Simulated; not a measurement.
Take CdS in the zinc blende structure (space group F-43m, No. 216; a = 5.8243 Å) as the base. Axes: x, y, z lie along the cube axes.

Modification: the cell is compressed by 2.10 % along y with no lateral relaxation, atoms relaxed at fixed cell.

Levels (PAW): PBEsol (420 eV, no spin-orbit coupling); r2SCAN (500 eV, spin-orbit coupling left out); HSE06 (420 eV, no spin-orbit coupling).

One geometry, relaxed with PBEsol, under each level:

| level | band gap | lowest conduction level above the VBM at special points | electron mass | hole mass | pressure |
|---|---|---|---|---|---|
| PBEsol | 1.01 eV | Γ 1.01 eV; N 2.87 eV; M 3.26 eV; X 3.34 eV | 0.12 mₑ (at Γ) | 0.12 mₑ along y, 0.72 mₑ across (at Γ) | 13.5 kbar |
| r2SCAN | 1.61 eV | Γ 1.61 eV; N 3.47 eV; M 3.71 eV; X 3.80 eV | 0.16 mₑ (at Γ) | 0.17 mₑ along y, 0.73 mₑ across (at Γ) | 32.7 kbar |
| HSE06 | 2.18 eV | Γ 2.18 eV; N 4.10 eV; M 4.32 eV | – | – | – |

Single points use the geometry relaxed with PBEsol. Their cutoffs differ, which shifts pressures a little. The cells carry an imposed strain or load. Effective masses come from finite differences of ±0.01 Å⁻¹. No phonon test of stability was made. Labels are those of the standard path for the cell's own space group.
